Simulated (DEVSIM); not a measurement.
System: Au/Ta2O5/n-Si capacitor, at 500 K.

| layer (left to right) | material | thickness (nm) | Nd (cm⁻³) |
|---|---|---|---|
| 1 | Ta2O5 | 20.0 | - |
| 2 | Si | 15000 | 1.4e15 |

Metal gate on the left, work function 5.1 eV. Fixed charge at the semiconductor interface 0 cm⁻² (in units of +e); no interface traps.

This is a model device: material constants are rounded textbook-type values typed into the input, and sizes, dopings and lifetimes were drawn at random. Values at 300 K; Nc and Nv go as T^1.5, mobilities as T to minus their exponent, the gap by Varshni's rule with the affinity fixed.

```
parameter         Ta2O5        Si
----------------  -----  --------
gap (eV)            4.4     1.124
affinity (eV)       3.3      4.05
permittivity         24      11.7
Nc (cm⁻³)             -   2.86e19
Nv (cm⁻³)             -    3.1e19
Varshni α (eV/K)      -  0.000473
Varshni β (K)         -       636
```

Model (solved in DEVSIM): 1D Poisson equation in equilibrium, Boltzmann statistics, complete ionisation; no quantum confinement or tunnelling. Metal contacts follow the ideal Schottky-Mott rule: no Fermi-level pinning, no interface dipoles.

Tabulate band edges, carrier densities and field at 0.4 V on the gate.

Energies count from the Fermi level of the right contact; mesh points crowd at the junctions.

| x (μm) | Ec (eV) | Ev (eV) | n (cm⁻³) | p (cm⁻³) | field (V/cm) |
|---|---|---|---|---|---|
| 0.000 | 1.400 | -3.000 | < 1e2 | < 1e2 | -5000 |
| 0.001819 | 1.399 | -3.001 | < 1e2 | < 1e2 | -5000 |
| 0.006146 | 1.397 | -3.003 | < 1e2 | < 1e2 | -5000 |
| 0.01387 | 1.393 | -3.007 | < 1e2 | < 1e2 | -5000 |
| 0.01900 | 1.391 | -3.010 | < 1e2 | < 1e2 | -5000 |
| 0.02047 | 0.640 | -0.426 | 2.2e13 | 3.4e15 | -10000 |
| 0.02305 | 0.637 | -0.428 | 2.3e13 | 3.2e15 | -10000 |
| 0.03462 | 0.626 | -0.440 | 3.0e13 | 2.5e15 | -9300 |
| 0.05960 | 0.604 | -0.461 | 5.0e13 | 1.5e15 | -8000 |
| 0.1278 | 0.559 | -0.507 | 1.4e14 | 5.2e14 | -5600 |
| 0.3099 | 0.492 | -0.574 | 6.8e14 | 1.1e14 | -2100 |
| 1.074 | 0.459 | -0.606 | 1.4e15 | 5.2e13 | ≈ 0 |
| 2.840 | 0.459 | -0.606 | 1.5e15 | 5.2e13 | ≈ 0 |
| 7.520 | 0.459 | -0.606 | 1.5e15 | 5.2e13 | ≈ 0 |
| 12.95 | 0.459 | -0.606 | 1.5e15 | 5.2e13 | ≈ 0 |
| 14.25 | 0.459 | -0.606 | 1.5e15 | 5.2e13 | ≈ 0 |
| 14.73 | 0.459 | -0.606 | 1.5e15 | 5.2e13 | ≈ 0 |
| 14.91 | 0.459 | -0.606 | 1.5e15 | 5.2e13 | ≈ 0 |
| 14.99 | 0.459 | -0.606 | 1.5e15 | 5.2e13 | ≈ 0 |
| 15.01 | 0.459 | -0.606 | 1.5e15 | 5.2e13 | ≈ 0 |
| 15.02 | 0.459 | -0.606 | 1.5e15 | 5.2e13 | ≈ 0 |
| 15.02 | 0.459 | -0.606 | 1.5e15 | 5.2e13 | ≈ 0 |
